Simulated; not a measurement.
## Response to strain in WC

Consider WC (space group P-6m2, No. 187; relaxed with 0.1 eV smearing).

```
WC
1.0
    2.91268     0.00000     0.00000
   -1.45634     2.52245     0.00000
    0.00000     0.00000     2.83536
W C
1 1
Direct
  0.00000   0.00000   0.00000
  0.33333   0.66667   0.50000
```

Cartesian axes are those of the cell as printed.

Strains are applied to the cell, with its other strains held at zero, and any free atomic positions relax.

All numbers come from plane-wave PAW DFT at the r2SCAN level (unnamed code 500 eV), no spin-orbit coupling.

Candidates:
(a) uniaxial strain ε_zz = −1.00 %
(b) uniaxial strain ε_zz = −2.00 %
(c) uniaxial strain ε_zz = −1.50 %

Notes on the quantities. energy relative to the base: free energy F.

Question: Order them by energy relative to the base, highest first, and estimate each energy in meV/atom.

Answer: (b) uniaxial strain ε_zz = −2.00 % (+14 meV/atom), (c) uniaxial strain ε_zz = −1.50 % (+7.5 meV/atom), (a) uniaxial strain ε_zz = −1.00 % (+3.3 meV/atom)

Whether these cells are dynamically stable was not tested. The final runs are not spin-polarised.
